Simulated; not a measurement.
The starting structures come from a database of crystals and need not be the phases stable at ambient conditions.

 Where the default PAW files enter, the runs use the earlier of the program's two default sets.

Input:

```xyz
12
Lattice="7.3762 0.0000 0.0000 -3.6881 6.3880 0.0000 3.6881 2.1293 6.0227" Properties=species:S:1:pos:R:3 pbc="T T T"
Sn     1.8441     7.4527     5.2698
Sn     5.5322     7.4527     5.2698
Sn     3.6881     4.2587     5.2698
Sn     3.6881     6.3880     2.2585
S      5.5763     1.0392     0.7348
S      1.8882     5.3488     3.7822
S      3.6881     4.3096     0.7348
S      0.0000     4.2587     0.6988
S      3.6881     2.1293     3.8182
S      7.3762     2.0784     3.7822
S      1.8000     1.0392     0.7348
S      5.4881     5.3488     3.7822
```

Space group of this cell: Fd-3m. The cell is taken as given; by PBEsol its mean pressure is -0.6 GPa.

Calculation: PBEsol (plane waves, PAW).

The current runs along the normal of the first two printed vectors; no spin-orbit coupling. Scaled by the factor s: all lengths (ions clamped). Meshes 6×6×6 and 6×6 across the current in all rows.

```
s     mean pressure (GPa)  slowest mid-gap decay constant κ (1/Å)
----  -------------------  --------------------------------------
0.98                  4.6                                       ?
1.00                 -0.6                                   0.144
1.02                 -4.4                                   0.129
```

### Question
Take the slope of the slowest mid-gap decay constant κ against ln s from the two given rows, extrapolate to s = 0.98, and say what the run there gives.

### Answer
Slope = (0.129 − 0.144) / ln 1.02 = -0.757 1/Å. The line gives 0.144 + (-0.757) × ln 0.98 = 0.159 1/Å. The run gives 0.160 1/Å, which agrees with the line within the rounding of the rows.
